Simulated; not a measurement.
The reference is K in the bcc (W type) structure (space group Im-3m, No. 229; a = 5.279 Å).

The other end (x = 1) is Rb in the bcc (W type) structure (space group Im-3m, No. 229): 91.33 Å³/atom, gap zero.

Computed with PBE (PAW; 420 eV plane waves; no SOC), earlier PAW set.

Before the change:

- Band gap: zero
- Volume per atom: 73.58 Å³

Perturbation: a fraction x = 0.5 of the K sites is given to Rb, ordered in a cell of 4 atoms (starting symmetry P4/nmm) and fully relaxed.

Starting cell:

```xyz
4
Lattice="0.0000 -5.4838 0.0000 0.0000 0.0000 -5.4838 10.9676 0.0000 0.0000" Properties=species:S:1:pos:R:3 pbc="T T T"
Rb     0.0000     0.0000     0.0000
Rb     8.2257    -2.7419    -2.7419
K      5.4838     0.0000     0.0000
K      2.7419    -2.7419    -2.7419
```

**Question.** What happens to the band gap and volume per atom?

**Answer.** The band gap remains zero; the volume per atom increases by 9.06 Å³, from 73.58 Å³ to 82.64 Å³.

Each cell is one ordered arrangement of few atoms, which overstates ordering effects compared with a random alloy. Stability against distortions was not tested. The final runs are not spin-polarised.
